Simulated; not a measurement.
The reference is NaI in the rock salt structure (space group Fm-3m, No. 225).

```
NaI
1.0
    0.00000     3.20105     3.20105
    3.20105     0.00000     3.20105
    3.20105     3.20105     0.00000
Na I
1 1
Direct
  0.00000   0.00000   0.00000
  0.50000   0.50000   0.50000
```

Cartesian axes are those of the cell as printed.

Computed with PBEsol, no spin-orbit coupling.

Strains are applied to the cell and any free atomic positions relax.

One change was made to it. Results:

```tsv
quantity	base	after
electron mass	0.26 mₑ (at Γ)	0.25 mₑ (at Γ)
band gap	3.60 eV	3.66 eV
energy relative to the base (free energy F)	0 meV/atom	+2.6 meV/atom
```

Which of these changes matches the shifts?
A) uniaxial strain ε_zz = +2.00 %
B) uniaxial strain ε_zz = +2.50 %
C) uniaxial strain ε_zz = −2.50 %
D) uniaxial strain ε_zz = −0.50 %

C, uniaxial strain ε_zz = −2.50 %. For comparison, the band gap in the other runs: uniaxial strain ε_zz = −0.50 % gives 3.61 eV; uniaxial strain ε_zz = +2.50 % gives 3.51 eV; uniaxial strain ε_zz = +2.00 % gives 3.53 eV.

With I present, leaving out spin-orbit coupling can change the band edges. Effective masses come from finite differences of ±0.01 Å⁻¹. No phonon test of stability was made.
